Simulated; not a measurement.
Defect migration in CaS (Fm-3m): Ca vacancy, charge state -2. The step: one Ca atom jumps into the vacancy from a nearby Ca site; the atom moves 3.85 Å along (0.00, -0.48, -0.48) of the unit cell; the moving atom starts with neighbours 2 S at 2.80, 2 S at 2.86, 2 S at 2.92 Å and ends with 2 S at 2.80, 2 S at 2.86, 2 S at 2.92 Å. A PBE band (plane-wave PAW, the Γ point alone, 64 host sites, 87 SCF runs with any check of the saddle's order, static, no finite-size correction) gives a forward barrier of 1.71 eV. The check of the saddle point's order was inconclusive, and it lies on a symmetry element of the cell, where a band can be held. The charge state is imposed; whether it is stable for some Fermi level was not computed. Forms of the defect that were not tried may lie lower.

Single points at the band's start and saddle point can refine it. Rough cost of one point, in units of the band's mean SCF on the same machine:

| Level | Cost of one point |
|---|---|
| PBE, a 2×2×2 k-point mesh shifted by half a step | about 8 |
| r2SCAN at 500 eV, the Γ point alone | about 4 |

Question: Which of these move the barrier by more than 0.1 eV, and how far does each move it?

Answer: PBE, a 2×2×2 k-point mesh shifted by half a step: +0.12 eV; r2SCAN at 500 eV, the Γ point alone: +0.15 eV. Each functional is compared with PBE at the same k-points.

The program is a quantum-chemistry and plane-wave code.
